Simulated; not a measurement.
Consider TaC in the rock salt structure (space group Fm-3m, No. 225).

```
TaC
1.0
    0.00000     2.23115     2.23115
    2.23115     0.00000     2.23115
    2.23115     2.23115     0.00000
C Ta
1 1
Direct
  0.00000   0.00000   0.00000
  0.50000   0.50000   0.50000
```

Cartesian axes are those of the cell as printed.

All numbers come from r2SCAN, scalar-relativistic without spin-orbit coupling.

Strains are applied to the cell and any free atomic positions relax; under stress the whole cell relaxes.

One change was made to it. Results:

```json
[
 {"quantity": "energy relative to the base (free energy F)", "base": "0 meV/atom", "after": "+3.1 meV/atom"},
 {"quantity": "volume per atom", "base": "11.11 Å³", "after": "11.03 Å³"}
]
```

### Question
Which of these changes matches the shifts?
A. uniaxial stress, 5 GPa compression along x
B. uniaxial strain ε_zz = +0.70 %
C. uniaxial strain ε_yy = −2.99 %
D. strain tensor (xx, yy, zz, yz, xz, xy) = (−0.85, −0.77, +0.39, +1.01, +0.65, −0.14) %
E. uniaxial stress, 8 GPa compression along z

### Answer
E, uniaxial stress, 8 GPa compression along z. For comparison, the energy relative to the base in the other runs: uniaxial strain ε_zz = +0.70 % gives +1.2 meV/atom; uniaxial strain ε_yy = −2.99 % gives +25 meV/atom; uniaxial stress, 5 GPa compression along x gives +1.3 meV/atom; strain tensor (xx, yy, zz, yz, xz, xy) = (−0.85, −0.77, +0.39, +1.01, +0.65, −0.14) % gives +7.4 meV/atom.

Without a gap, meshes like the base's 18×18×18 leave anisotropic stresses uncertain by several tenths of a GPa, and small strain energies with them. Stability under load was not tested beyond the relaxation. All final runs are without spin polarisation. An odd electron count without spin: TaC.
